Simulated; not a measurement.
# Effect of pressure 18 GPa on NbN

The parent structure is NbN in the rock salt structure (space group Fm-3m, No. 225; a = 4.412 Å).

Perturbation: a hydrostatic pressure of 18 GPa.

The values are results of Kohn–Sham DFT with the r2SCAN functional, run with PAW and 500 eV plane waves, scalar-relativistic without spin-orbit coupling, earlier PAW set, not measurements. Γ-centred 18×18×18 mesh, Fermi–Dirac width 0.05 eV.

```csv
quantity,base,changed,shift
density,8.27 g/cm³,8.70 g/cm³,+0.424 g/cm³
lattice parameter a,4.412 Å,4.339 Å,-0.073 Å
shortest interatomic distance,2.206 Å,2.169 Å,-0.0365 Å
enthalpy H = E + PV relative to the base's energy,–,+1.17 eV/atom,–
band gap,zero,zero,–
```

Final structure:

```yaml
crystal:
  lattice:
    - [0.00000, 2.16932, 2.16932]
    - [2.16932, 0.00000, 2.16932]
    - [2.16932, 2.16932, 0.00000]
  atoms:
    - { symbol: N, position: [0.00000, 0.00000, 0.00000] }
    - { symbol: Nb, position: [0.50000, 0.50000, 0.50000] }
```

Cost of the whole job for the changed cell (relaxation, final SCF and bands): roughly 14 core-seconds.

Load acts through the strain it causes; cell and atoms are relaxed under it. No phonon test of stability was made. No other phases were tried under pressure. All final runs are without spin polarisation.
